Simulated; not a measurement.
Consider this model of amorphous Si$_{40}$Ge$_{8}$. The frame is taken from the quench, at a set temperature of 300 K (mean kinetic temperature of the stretch 318 K), run with the CHGNet potential and a short-range wall. The volume is set by the preparation, not predicted. It is a model cell: composition and starting density were chosen by hand, and all elements were melted together. Levels lie close to the Fermi energy in this frame, and no moments were tried. The stretch lasted under a few ps.

```yaml
crystal:
  lattice:
    - [10.11481, 0.00000, 0.00000]
    - [0.00000, 10.11481, 0.00000]
    - [0.00000, 0.00000, 10.11481]
  atoms:
    - { symbol: Si, position: [0.97524, 0.46572, 0.28375] }
    - { symbol: Si, position: [0.47767, 0.11288, 0.10702] }
    - { symbol: Si, position: [0.17489, 0.94967, 0.99943] }
    - { symbol: Si, position: [0.34156, 0.91566, 0.16066] }
    - { symbol: Si, position: [0.58580, 0.51339, 0.54040] }
    - { symbol: Si, position: [0.07320, 0.25752, 0.94834] }
    - { symbol: Si, position: [0.54506, 0.48666, 0.78023] }
    - { symbol: Si, position: [0.22301, 0.98621, 0.77503] }
    - { symbol: Si, position: [0.69087, 0.28497, 0.78134] }
    - { symbol: Si, position: [0.27670, 0.78255, 0.45959] }
    - { symbol: Si, position: [0.55693, 0.11042, 0.87634] }
    - { symbol: Si, position: [0.83359, 0.58119, 0.99440] }
    - { symbol: Si, position: [0.88887, 0.36621, 0.87952] }
    - { symbol: Si, position: [0.60905, 0.64342, 0.92768] }
    - { symbol: Si, position: [0.60994, 0.02712, 0.28955] }
    - { symbol: Si, position: [0.07701, 0.25983, 0.31983] }
    - { symbol: Si, position: [0.43300, 0.94659, 0.44648] }
    - { symbol: Si, position: [0.74262, 0.61440, 0.40264] }
    - { symbol: Si, position: [0.08825, 0.58827, 0.12719] }
    - { symbol: Si, position: [0.41738, 0.60067, 0.41784] }
    - { symbol: Si, position: [0.06662, 0.65683, 0.74675] }
    - { symbol: Si, position: [0.39624, 0.16431, 0.52097] }
    - { symbol: Si, position: [0.93580, 0.10749, 0.45464] }
    - { symbol: Si, position: [0.58471, 0.47159, 0.10266] }
    - { symbol: Si, position: [0.15737, 0.78834, 0.25132] }
    - { symbol: Si, position: [0.27440, 0.76392, 0.69799] }
    - { symbol: Si, position: [0.73840, 0.21141, 0.36984] }
    - { symbol: Si, position: [0.86699, 0.94775, 0.86130] }
    - { symbol: Si, position: [0.95667, 0.56536, 0.49250] }
    - { symbol: Si, position: [0.95501, 0.90478, 0.32315] }
    - { symbol: Si, position: [0.72469, 0.82079, 0.29399] }
    - { symbol: Si, position: [0.22193, 0.41971, 0.02368] }
    - { symbol: Si, position: [0.37854, 0.14926, 0.74348] }
    - { symbol: Si, position: [0.02908, 0.78410, 0.54514] }
    - { symbol: Si, position: [0.74400, 0.42375, 0.26802] }
    - { symbol: Si, position: [0.64323, 0.90105, 0.79711] }
    - { symbol: Si, position: [0.00982, 0.76485, 0.95658] }
    - { symbol: Si, position: [0.80232, 0.72163, 0.77191] }
    - { symbol: Si, position: [0.38293, 0.32068, 0.16793] }
    - { symbol: Si, position: [0.28768, 0.31226, 0.38081] }
    - { symbol: Ge, position: [0.27354, 0.46310, 0.56194] }
    - { symbol: Ge, position: [0.62018, 0.28146, 0.56002] }
    - { symbol: Ge, position: [0.31870, 0.39178, 0.79415] }
    - { symbol: Ge, position: [0.48669, 0.70060, 0.20322] }
    - { symbol: Ge, position: [0.64057, 0.87128, 0.55826] }
    - { symbol: Ge, position: [0.00144, 0.01383, 0.66709] }
    - { symbol: Ge, position: [0.00774, 0.43790, 0.67912] }
    - { symbol: Ge, position: [0.02672, 0.09702, 0.12683] }
```

Computed with PBE, scalar-relativistic without spin-orbit coupling (plane waves to 420 eV, PAW). Sampling: one k-point at (1/4, 1/4, 1/4); Fermi-Dirac width 0.05 eV; no spin polarisation. One k-point is coarse where levels lie close to the Fermi energy, as here: forces can move by some tenths of an eV/Å on a denser mesh.

Question: What static pressure (without the ions' kinetic part) does the frame have on this sampling and cutoff?

Answer: -1.12 GPa

Question: Give the forces on the atoms.

Answer: 
```
atom     Fx     Fy     Fz
----  -----  -----  -----
Si1    0.03  -0.63  -0.02
Si2    0.10  -0.55  -0.13
Si3   -0.39  -0.52   0.17
Si4    0.11  -0.43  -0.06
Si5    0.00   0.56   1.03
Si6   -0.04  -0.64   0.40
Si7    0.27  -0.84  -0.54
Si8   -0.88  -0.34  -0.12
Si9   -0.41   0.35   1.28
Si10  -0.37  -0.48   0.47
Si11   0.51   0.01   0.66
Si12  -0.19  -0.43  -0.27
Si13  -0.66   0.89  -0.59
Si14   0.03   0.85   0.72
Si15  -0.53   0.43  -0.02
Si16  -0.64  -1.18  -0.14
Si17   0.98   0.80  -0.48
Si18   0.02   0.08   0.99
Si19   0.77   0.86  -0.41
Si20  -0.69   0.23  -0.43
Si21   0.07   0.51   0.79
Si22   1.03   0.13  -0.40
Si23   0.37   0.65  -1.05
Si24  -0.63   0.02   0.15
Si25  -0.11   0.18   0.11
Si26  -0.35   0.09  -0.31
Si27   0.20  -0.79   0.21
Si28   0.19   0.20   0.22
Si29  -0.12   0.71  -0.41
Si30  -0.20   0.08  -0.39
Si31   0.29   0.00   0.12
Si32  -0.06  -0.10  -0.27
Si33  -1.11   0.91   0.62
Si34   0.34   0.54  -0.02
Si35   0.06  -0.16  -0.90
Si36  -0.16   0.12   0.38
Si37   0.10  -0.03  -0.50
Si38   0.78  -0.31  -0.16
Si39   0.83   0.56  -0.47
Si40   0.38  -0.32   0.11
Ge41  -1.18   0.48   0.30
Ge42  -0.64  -0.67  -0.99
Ge43   0.59  -0.45   0.54
Ge44   0.58   0.19  -0.61
Ge45   0.12  -0.27  -0.22
Ge46   0.22  -0.54   0.45
Ge47   0.54  -0.64   0.06
Ge48  -0.18  -0.10   0.15
```
(forces in eV/Å)
